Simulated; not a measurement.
## Worked sum: energy of one form of NbN over another

Subject: the energy of one form of NbN over another. The value is E(A) − E(B), in meV per atom.

A: NbN (P6₃/mmc), 8 atoms in the cell; this is a cell whose start was taken from, or built on, an entry of a structure database, and that this text hasn't matched to a measured one; metallic (partly filled levels) with PBE; spin state with PBE: run without spin.
```
NbN
1.0
    2.99396     0.00000     0.00000
   -1.49698     2.59284     0.00000
    0.00000     0.00000    11.23925
Nb N
4 4
Direct
  0.66667   0.33333   0.87812
  0.33333   0.66667   0.12188
  0.33333   0.66667   0.37812
  0.66667   0.33333   0.62188
  0.00000   0.00000   0.00000
  0.00000   0.00000   0.50000
  0.66667   0.33333   0.25000
  0.33333   0.66667   0.75000
```

B: NbN (rock salt, Fm-3m), 2 atoms in the cell; metallic (partly filled levels) with PBE; spin state with PBE: run without spin. Conventional cell: a = b = c = 4.422 Å, α = β = γ = 90.00°.

Setting: static, neutral cells (PAW) whose structures rest at the PBE level. The program runs with its default PAW set. Other levels take these structures. The lattices are those relaxed with PBE, so at other levels the solids can be strained, which adds to the spread. A dispersion term (D3(BJ), or D4 for r2SCAN) was computed beside these levels and is taken off wherever the name lacks it. The PAW files were made for PBE and serve at the other functionals too. Space groups of crystals are read within 0.01 Å. The d electrons get no Hubbard U.

Total energies of the cells in eV, at zero smearing width. They compare only within one column; the weights balance every element.

```csv
cell,atoms,weight,PBE,RPBE
A: NbN (P6₃/mmc),8,+1,-19752.72669,-19785.85981
B: NbN (rock salt),2,−4,-4938.20785,-4946.48580
```

PBE: (-19752.72669) − 4 × (-4938.20785) = 0.105 eV; dividing by 8 atoms gives 13 meV/atom.

RPBE: (-19785.85981) − 4 × (-4946.48580) = 0.083 eV; dividing by 8 atoms gives 10 meV/atom.

What follows from the PBE value: Against the thermal energy at 300 K, k_BT = 25.9 meV, the difference of 13.1 meV per atom is 0.51 k_BT. To turn the order at 1000 K, where k_BT = 86.2 meV, the higher one would need 0.15 k_B per atom more entropy.
